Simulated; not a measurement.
Cell and atoms of amorphous zirconia (Zr30O60): The frame is taken from the quench, at a set temperature of 300 K (mean kinetic temperature of the stretch 310 K), run with the CHGNet potential and a short-range wall. O atoms were pushed apart under 1.9 Å during the dynamics, to hinder bonds among them. The volume is set by the preparation, not predicted. It is a model cell: composition and starting density were chosen by hand, and all elements were melted together. The stretch lasted under a few ps.

```yaml
crystal:
  lattice:
    - [10.59108, 0.00000, 0.00000]
    - [0.00000, 10.59108, 0.00000]
    - [0.00000, 0.00000, 10.59108]
  atoms:
    - { symbol: Zr, position: [0.58245, 0.26210, 0.48201] }
    - { symbol: Zr, position: [0.34393, 0.02602, 0.64277] }
    - { symbol: Zr, position: [0.89393, 0.79269, 0.63248] }
    - { symbol: Zr, position: [0.90139, 0.45928, 0.64261] }
    - { symbol: Zr, position: [0.75205, 0.99836, 0.37990] }
    - { symbol: Zr, position: [0.19752, 0.71533, 0.60051] }
    - { symbol: Zr, position: [0.18930, 0.30816, 0.82957] }
    - { symbol: Zr, position: [0.25302, 0.30221, 0.13649] }
    - { symbol: Zr, position: [0.16353, 0.27773, 0.51175] }
    - { symbol: Zr, position: [0.37143, 0.54073, 0.36589] }
    - { symbol: Zr, position: [0.73293, 0.51625, 0.39742] }
    - { symbol: Zr, position: [0.40733, 0.02563, 0.33235] }
    - { symbol: Zr, position: [0.43306, 0.50451, 0.66891] }
    - { symbol: Zr, position: [0.09431, 0.61789, 0.88562] }
    - { symbol: Zr, position: [0.96700, 0.18313, 0.10740] }
    - { symbol: Zr, position: [0.58366, 0.76081, 0.18210] }
    - { symbol: Zr, position: [0.07102, 0.50267, 0.31269] }
    - { symbol: Zr, position: [0.54856, 0.78974, 0.52031] }
    - { symbol: Zr, position: [0.12552, 0.97758, 0.86993] }
    - { symbol: Zr, position: [0.43044, 0.55434, 0.02768] }
    - { symbol: Zr, position: [0.47389, 0.96693, 0.96435] }
    - { symbol: Zr, position: [0.83640, 0.88816, 0.92241] }
    - { symbol: Zr, position: [0.57639, 0.23200, 0.85264] }
    - { symbol: Zr, position: [0.59879, 0.73187, 0.80812] }
    - { symbol: Zr, position: [0.86464, 0.12701, 0.65563] }
    - { symbol: Zr, position: [0.06054, 0.97765, 0.36127] }
    - { symbol: Zr, position: [0.65330, 0.23660, 0.17089] }
    - { symbol: Zr, position: [0.24152, 0.81434, 0.14470] }
    - { symbol: Zr, position: [0.77739, 0.47205, 0.99474] }
    - { symbol: Zr, position: [0.93585, 0.73758, 0.16989] }
    - { symbol: O, position: [0.04486, 0.80623, 0.90339] }
    - { symbol: O, position: [0.04922, 0.82092, 0.52128] }
    - { symbol: O, position: [0.64605, 0.36343, 0.31323] }
    - { symbol: O, position: [0.19661, 0.08428, 0.49328] }
    - { symbol: O, position: [0.59110, 0.64495, 0.36350] }
    - { symbol: O, position: [0.48737, 0.84476, 0.71195] }
    - { symbol: O, position: [0.23437, 0.36737, 0.34539] }
    - { symbol: O, position: [0.60269, 0.36310, 0.00545] }
    - { symbol: O, position: [0.46366, 0.42523, 0.47533] }
    - { symbol: O, position: [0.38037, 0.65878, 0.53742] }
    - { symbol: O, position: [0.11007, 0.66777, 0.20438] }
    - { symbol: O, position: [0.06982, 0.14266, 0.25611] }
    - { symbol: O, position: [0.65021, 0.91858, 0.88055] }
    - { symbol: O, position: [0.42704, 0.15342, 0.51113] }
    - { symbol: O, position: [0.02590, 0.63677, 0.69111] }
    - { symbol: O, position: [0.61081, 0.87675, 0.34183] }
    - { symbol: O, position: [0.95141, 0.04434, 0.97081] }
    - { symbol: O, position: [0.93489, 0.59783, 0.02425] }
    - { symbol: O, position: [0.27260, 0.92987, 0.98252] }
    - { symbol: O, position: [0.63237, 0.58556, 0.10728] }
    - { symbol: O, position: [0.24301, 0.90752, 0.32116] }
    - { symbol: O, position: [0.50725, 0.75771, 0.98509] }
    - { symbol: O, position: [0.82439, 0.32250, 0.10003] }
    - { symbol: O, position: [0.69698, 0.12953, 0.54259] }
    - { symbol: O, position: [0.88220, 0.57851, 0.29575] }
    - { symbol: O, position: [0.58554, 0.11743, 0.31417] }
    - { symbol: O, position: [0.39194, 0.69069, 0.21021] }
    - { symbol: O, position: [0.25952, 0.59309, 0.73811] }
    - { symbol: O, position: [0.22210, 0.87937, 0.70807] }
    - { symbol: O, position: [0.74471, 0.18308, 0.79840] }
    - { symbol: O, position: [0.19156, 0.60373, 0.42814] }
    - { symbol: O, position: [0.83830, 0.61353, 0.54832] }
    - { symbol: O, position: [0.80580, 0.10698, 0.21656] }
    - { symbol: O, position: [0.93849, 0.04751, 0.49295] }
    - { symbol: O, position: [0.40383, 0.90811, 0.49817] }
    - { symbol: O, position: [0.05373, 0.43635, 0.86525] }
    - { symbol: O, position: [0.52428, 0.32865, 0.69724] }
    - { symbol: O, position: [0.92664, 0.96394, 0.74478] }
    - { symbol: O, position: [0.60266, 0.63332, 0.62848] }
    - { symbol: O, position: [0.26370, 0.34954, 0.64277] }
    - { symbol: O, position: [0.38544, 0.45034, 0.17751] }
    - { symbol: O, position: [0.19730, 0.11793, 0.75379] }
    - { symbol: O, position: [0.14353, 0.20341, 0.98985] }
    - { symbol: O, position: [0.01002, 0.40782, 0.46755] }
    - { symbol: O, position: [0.07206, 0.38904, 0.15601] }
    - { symbol: O, position: [0.31860, 0.38863, 0.94686] }
    - { symbol: O, position: [0.06067, 0.89568, 0.16545] }
    - { symbol: O, position: [0.25111, 0.65394, 0.00168] }
    - { symbol: O, position: [0.54863, 0.12387, 0.04653] }
    - { symbol: O, position: [0.44993, 0.08638, 0.80615] }
    - { symbol: O, position: [0.75222, 0.38357, 0.54512] }
    - { symbol: O, position: [0.50870, 0.56052, 0.84431] }
    - { symbol: O, position: [0.77314, 0.81012, 0.09298] }
    - { symbol: O, position: [0.00312, 0.25636, 0.66615] }
    - { symbol: O, position: [0.80010, 0.46117, 0.80306] }
    - { symbol: O, position: [0.44436, 0.91990, 0.15873] }
    - { symbol: O, position: [0.34029, 0.15193, 0.20186] }
    - { symbol: O, position: [0.73550, 0.87051, 0.55257] }
    - { symbol: O, position: [0.80086, 0.73725, 0.81181] }
    - { symbol: O, position: [0.88385, 0.86722, 0.32580] }
```

Method: PBE, scalar-relativistic without spin-orbit coupling (plane waves to 420 eV, PAW). Sampling: the zone centre alone; Fermi-Dirac width 0.02 eV; no spin polarisation.

Problem. What static pressure (without the ions' kinetic part) does the frame have on this sampling and cutoff?

Solution. -4.32 GPa

Problem. Predict the force on each atom.

Solution. 
```
atom     Fx     Fy     Fz
----  -----  -----  -----
Zr1   -0.63   0.04   0.90
Zr2   -0.59  -0.23   0.40
Zr3    0.30  -0.96  -1.61
Zr4    0.12   0.50   0.78
Zr5    1.15   0.27   0.65
Zr6   -0.07  -0.09  -0.51
Zr7   -0.78   0.07   0.15
Zr8   -0.36   0.41   0.76
Zr9   -1.09  -1.24  -1.30
Zr10  -0.90   0.94  -1.31
Zr11   0.43   1.83   1.16
Zr12  -1.04   0.15  -0.63
Zr13   0.22   0.74   0.43
Zr14   1.02  -0.03   0.43
Zr15   0.68   0.18   0.74
Zr16  -0.71  -0.48  -0.02
Zr17  -0.39  -0.19  -0.78
Zr18   0.87  -1.40   0.56
Zr19   0.13   0.67  -0.27
Zr20  -0.71   1.04  -0.83
Zr21  -0.03  -0.61   0.48
Zr22  -0.91   0.91   0.12
Zr23   0.48   0.65  -0.36
Zr24   0.30  -0.08  -0.56
Zr25  -0.03  -0.23  -0.07
Zr26   0.99  -1.09  -0.06
Zr27   0.49  -1.08  -1.12
Zr28  -0.03  -0.40   0.34
Zr29  -0.02   1.41  -1.11
Zr30   0.73   0.38   1.94
O31   -1.14   0.09   0.41
O32   -0.05  -0.19   0.28
O33    0.11  -0.20   0.18
O34   -0.09   0.85  -0.04
O35   -0.15  -0.60   0.03
O36    0.06   0.14  -0.44
O37   -0.14   0.44   0.62
O38    0.26  -0.55  -0.35
O39    0.41   0.37   0.81
O40    0.97  -0.27  -0.51
O41    0.32  -0.54   0.42
O42   -0.42   0.11  -0.08
O43    0.79   0.57   0.86
O44    0.21  -0.11  -0.46
O45    0.22   0.21   0.47
O46   -0.83   0.20  -0.16
O47    0.10  -0.01   0.19
O48   -0.97   0.14  -0.31
O49    0.01   0.39  -0.44
O50    0.36  -0.26  -0.66
O51    0.39  -0.05  -0.93
O52   -0.21   0.51   0.62
O53    0.23  -0.39  -0.25
O54    1.46  -0.82  -0.29
O55   -0.14  -0.04  -0.65
O56    0.01   0.98   0.73
O57    0.74  -0.85   0.52
O58    0.19  -0.46   0.36
O59    0.06   0.31   0.23
O60   -0.33  -0.12   0.33
O61    0.50  -0.70  -0.35
O62   -0.21  -0.11  -0.63
O63   -0.12   0.67  -0.43
O64   -1.75   0.83  -0.44
O65   -0.15   0.69  -0.46
O66    0.58  -1.09  -0.83
O67    0.05   0.17   0.09
O68   -0.31  -0.28  -0.30
O69   -0.92  -0.11   0.78
O70    0.38   0.69   1.05
O71   -0.19  -0.94   0.79
O72    0.35   0.10   0.46
O73   -0.10  -0.15   0.42
O74    0.27  -0.43   0.58
O75    0.68  -0.98   0.22
O76    0.08  -0.68   0.09
O77   -0.23  -0.50  -0.55
O78    0.37  -0.45  -0.37
O79    0.67   0.10  -1.38
O80   -0.11   0.24   0.28
O81   -0.46  -0.11  -0.88
O82   -0.43  -0.57  -0.19
O83   -0.56   0.54  -0.48
O84   -0.21   0.84  -0.29
O85   -0.22  -0.05   1.70
O86    0.52  -0.21   0.21
O87   -0.13   0.39   0.77
O88   -0.31  -0.31   0.36
O89   -0.07   0.17  -0.77
O90   -0.03   0.32  -0.23
```
(forces in eV/Å)
